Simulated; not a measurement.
Stackings of GaS on MoTe2

Shifts are of the upper layer in fractions of its own cell; each row is held in its registry by symmetry or ends near it. The vacuum step is the top level less the bottom one. Sheets (MoTe2 trigonal-prismatic (1H); the planes next to the gap being Te below and S above; layers strained to one cell).

Level: PBE+D3(BJ) (plane waves to 420 eV, PAW) for geometries and energies; the gaps are PBE gaps at these same geometries. No spin–orbit coupling; the runs are not spin-polarised; with elements this heavy it can move edges by tenths of an eV. A dipole correction is on.

| registry and contact | space group | spacing (Å) | energy over the lowest (meV/Å²) | vacuum step (eV) | PBE gap (eV) |
|---|---|---|---|---|---|
| antiparallel, shifted by (1/3,2/3); facing S atop Te | P3m1 | 3.80 | 7.1 | +0.01 | 1.14 |
| antiparallel, shifted by (2/3,1/3); facing atoms over hollows or bridges | P3m1 | 3.25 | 0.4 | +0.02 | 1.10 |
| parallel, no shift; facing S atop Te | P3m1 | 3.81 | 7.2 | +0.01 | 1.14 |
| parallel, shifted by (1/3,2/3); facing atoms over hollows or bridges | P3m1 | 3.25 | 0.0 | -0.01 | 1.08 |
